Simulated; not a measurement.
PtSe2: biaxial strain −1.85 %, plane normal [001], relaxed out of plane

Take PtSe$_{2}$ in the CdI2 type structure (space group P-3m1, No. 164; a = 3.735 Å, c = 5.207 Å; layered, stacked along the Cartesian z axis; relaxed with 0.1 eV smearing) as the base. Axes: x lies along a and z along c of the hexagonal cell.

Now apply this change: compressive biaxial strain of 1.85 % in the plane normal to [001], as in epitaxy on a mismatched substrate; the out-of-plane cell vector and the atoms relax.

All numbers come from Kohn–Sham DFT with the r2SCAN+rVV10 functional, run with PAW and 500 eV plane waves, no SOC. Settings: 18×18×11 k-points, 0.1 eV Fermi–Dirac smearing.

The volume per atom rises by 0.30 Å³ (20.97 Å³ → 21.27 Å³) and the shortest interatomic distance decreases by 0.014 Å to 2.502 Å. The pressure (mean of the normal stresses, compression positive) goes from zero to 1.9 GPa and the band gap goes from zero to 0.15 eV. The gap character becomes indirect, Γ → k = (0, 0.278, 0.273) in the run's primitive reciprocal basis (base: absent) and the valence-band top at Γ (three highest levels, from the VBM) is 0.00, -0.91, -0.91 eV. The out-of-plane strain comes out as +5.29 %.

Final structure (turned so that z lies along the plane normal):

```
CELL_PARAMETERS angstrom
      3.66607     0.00000     0.00000
      1.83304     3.17491     0.00000
      0.00000     0.00000     5.48268
ATOMIC_POSITIONS crystal
  Pt 0.00000 0.00000 0.00000
  Se 0.66667 0.66667 0.24331
  Se 0.33333 0.33333 0.75669
```

With Pt present, leaving out spin-orbit coupling can change the band edges. Whether these cells are dynamically stable was not tested. The final runs are not spin-polarised. Unstrained bulk PtSe2 is a semimetal in experiment too, so its zero gap is no error of the functional; the size of the small gap under strain does depend on the functional.
